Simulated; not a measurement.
KTaO3: response to strain

Start from KTaO₃ in the cubic perovskite structure (space group Pm-3m, No. 221).

```xyz
5
Lattice="3.9853 0.0000 0.0000 0.0000 3.9853 0.0000 0.0000 0.0000 3.9853" Properties=species:S:1:pos:R:3 pbc="T T T"
K      0.0000     0.0000     0.0000
Ta     1.9926     1.9926     1.9926
O      1.9926     0.0000     1.9926
O      0.0000     1.9926     1.9926
O      1.9926     1.9926     0.0000
```

Strains are applied to the cell and any free atomic positions relax.

All numbers come from DFT with PBEsol, PAW potentials and a 420 eV plane-wave cutoff, scalar-relativistic without spin-orbit coupling.

```tsv
isotropic strain (%)	pressure (GPa)
0	0.0
0.6	-3.5
1.2	-6.7
1.8	-9.6
2.4	?
3	-14.7
```

### Question
Fit P = P₀ − Bδ + Cδ² with δ = (1 + ε)³ − 1 to the rows shown and predict the withheld row.

### Answer
Least squares on the printed values gives P₀ = 0.0 GPa, B = 199 GPa, C = 440 GPa (largest residual 0.0 GPa); this predicts -12.3 GPa, and the run gives -12.3 GPa, in agreement.

No phonon test of stability was made.
